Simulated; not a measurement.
Amorphous cells of 8 compositions: the gap between the highest filled and lowest empty level at the zone centre, by PBE and by a single point of HSE06 on the same geometry (PBE, scalar-relativistic without spin-orbit coupling (plane waves to 420 eV, PAW); exact exchange cut at the cells' faces). The networks come from melt-quench runs on the CHGNet potential at compositions and starting densities chosen by hand, with anions pushed apart in the CHGNet dynamics, and DFT then relaxed them. The cells are small and were quenched far faster than real films, so single cells scatter. Defect or tail levels can set these gaps. The rows are the first to finish with both values and no moments.

```tsv
cell	PBE gap x (eV)	HSE06 gap y (eV)
A (Ge48N64, 4.89 g/cm3)	0.61	1.23
B (Si14B14C14N28, 2.15 g/cm3)	0.65	1.26
C (Si30N44Ti3, 3.05 g/cm3)	1.73	3.04
D (Si30N40, 2.76 g/cm3)	2.29	3.61
E (Si27N40B4, 2.89 g/cm3)	2.31	3.60
F (Si30N41Al, 2.96 g/cm3)	2.58	withheld
G (Si30N38O3, 2.93 g/cm3)	2.68	4.06
H (Si24Al6Y6O48N12, 3.10 g/cm3)	3.28	4.67
```

Fit a straight line through the 7 full rows and predict the withheld value for F (Si30N41Al, 2.96 g/cm3).

Means: x = 1.936, y = 3.067. Slope = Σ(Δx Δy) / Σ(Δx²) = 8.05 / 6.08 = 1.32; the r.m.s. residual is 0.129. Prediction: 3.067 + 1.32 × (2.58 − 1.936) = 3.92. The run gave 3.91, 0.01 below the line.
